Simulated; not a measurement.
# Rh: response to strain

The reference is Rh in the fcc (Cu type) structure (space group Fm-3m, No. 225; relaxed with 0.1 eV smearing).

```xyz
1
Lattice="0.0000 1.9160 1.9160 1.9160 0.0000 1.9160 1.9160 1.9160 0.0000" Properties=species:S:1:pos:R:3 pbc="T T T"
Rh     0.0000     0.0000     0.0000
```

Cartesian axes are those of the cell as printed.

Strains are applied to the cell and any free atomic positions relax; under biaxial strain the out-of-plane vector relaxes too.

The values are results of PBE/PAW, no SOC, not measurements.

Candidates:
(a) biaxial strain +1.00 %, plane normal [001], relaxed out of plane
(b) biaxial strain +3.00 %, plane normal [001], relaxed out of plane
(c) biaxial strain −3.00 %, plane normal [001], relaxed out of plane
(d) biaxial strain −0.50 %, plane normal [001], relaxed out of plane

Notes on the quantities. in-plane stress: mean in-plane stress (compression positive).

Q: Order them by in-plane stress, lowest first.

A: (b) biaxial strain +3.00 %, plane normal [001], relaxed out of plane (-10.7 GPa), (a) biaxial strain +1.00 %, plane normal [001], relaxed out of plane (-4.0 GPa), (d) biaxial strain −0.50 %, plane normal [001], relaxed out of plane (+2.2 GPa), (c) biaxial strain −3.00 %, plane normal [001], relaxed out of plane (+15.0 GPa)

Whether these cells are dynamically stable was not tested. All final runs are without spin polarisation. Rh lies near a magnetic instability that expansion can trigger; it was not tested.
